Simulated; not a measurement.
Start of a relaxation of (ZnSe)6/(CdSe)6 wurtzite (0001) superlattice on CdSe -3.0% (ZnSe held in this type, which need not be the stable form):

```yaml
crystal:
  lattice:
    - [4.25132, 0.00000, 0.00000]
    - [-2.12566, 3.68175, 0.00000]
    - [0.00000, 0.00000, 41.07770]
  atoms:
    - { symbol: Zn, position: [0.33333, 0.66667, 0.00000] }
    - { symbol: Se, position: [0.33333, 0.66667, 0.05847] }
    - { symbol: Zn, position: [0.66667, 0.33333, 0.07775] }
    - { symbol: Se, position: [0.66667, 0.33333, 0.13622] }
    - { symbol: Zn, position: [0.33333, 0.66667, 0.15550] }
    - { symbol: Se, position: [0.33333, 0.66667, 0.21396] }
    - { symbol: Zn, position: [0.66667, 0.33333, 0.23324] }
    - { symbol: Se, position: [0.66667, 0.33333, 0.29171] }
    - { symbol: Zn, position: [0.33333, 0.66667, 0.31099] }
    - { symbol: Se, position: [0.33333, 0.66667, 0.36946] }
    - { symbol: Zn, position: [0.66667, 0.33333, 0.38874] }
    - { symbol: Se, position: [0.66667, 0.33333, 0.44721] }
    - { symbol: Cd, position: [0.33333, 0.66667, 0.46926] }
    - { symbol: Se, position: [0.33333, 0.66667, 0.53613] }
    - { symbol: Cd, position: [0.66667, 0.33333, 0.55818] }
    - { symbol: Se, position: [0.66667, 0.33333, 0.62504] }
    - { symbol: Cd, position: [0.33333, 0.66667, 0.64710] }
    - { symbol: Se, position: [0.33333, 0.66667, 0.71396] }
    - { symbol: Cd, position: [0.66667, 0.33333, 0.73601] }
    - { symbol: Se, position: [0.66667, 0.33333, 0.80288] }
    - { symbol: Cd, position: [0.33333, 0.66667, 0.82493] }
    - { symbol: Se, position: [0.33333, 0.66667, 0.89180] }
    - { symbol: Cd, position: [0.66667, 0.33333, 0.91385] }
    - { symbol: Se, position: [0.66667, 0.33333, 0.98072] }
```

Computed with PBE (plane waves to 420 eV, PAW). Scalar-relativistic, without spin–orbit coupling. Its k-point mesh 9×9×1, Fermi–Dirac width 0.01 eV.

Held fixed: cell quantities a, b, angles; free forces relaxed under 0.02 eV/Å.

Task: What does it relax into, and how much energy is released?

Result: The energy falls by 0.274 eV, and the end has space group P3m1, which the start had and the run cannot lower.

```yaml
crystal:
  lattice:
    - [4.25132, 0.00000, 0.00000]
    - [-2.12566, 3.68175, 0.00000]
    - [0.00000, 0.00000, 41.38704]
  atoms:
    - { symbol: Zn, position: [0.33333, 0.66667, 0.99756] }
    - { symbol: Se, position: [0.33333, 0.66667, 0.05774] }
    - { symbol: Zn, position: [0.66667, 0.33333, 0.07566] }
    - { symbol: Se, position: [0.66667, 0.33333, 0.13584] }
    - { symbol: Zn, position: [0.33333, 0.66667, 0.15378] }
    - { symbol: Se, position: [0.33333, 0.66667, 0.21396] }
    - { symbol: Zn, position: [0.66667, 0.33333, 0.23191] }
    - { symbol: Se, position: [0.66667, 0.33333, 0.29209] }
    - { symbol: Zn, position: [0.33333, 0.66667, 0.31005] }
    - { symbol: Se, position: [0.33333, 0.66667, 0.37023] }
    - { symbol: Zn, position: [0.66667, 0.33333, 0.38800] }
    - { symbol: Se, position: [0.66667, 0.33333, 0.44800] }
    - { symbol: Cd, position: [0.33333, 0.66667, 0.47197] }
    - { symbol: Se, position: [0.33333, 0.66667, 0.53651] }
    - { symbol: Cd, position: [0.66667, 0.33333, 0.56056] }
    - { symbol: Se, position: [0.66667, 0.33333, 0.62508] }
    - { symbol: Cd, position: [0.33333, 0.66667, 0.64912] }
    - { symbol: Se, position: [0.33333, 0.66667, 0.71364] }
    - { symbol: Cd, position: [0.66667, 0.33333, 0.73768] }
    - { symbol: Se, position: [0.66667, 0.33333, 0.80220] }
    - { symbol: Cd, position: [0.33333, 0.66667, 0.82624] }
    - { symbol: Se, position: [0.33333, 0.66667, 0.89077] }
    - { symbol: Cd, position: [0.66667, 0.33333, 0.91491] }
    - { symbol: Se, position: [0.66667, 0.33333, 0.97964] }
```
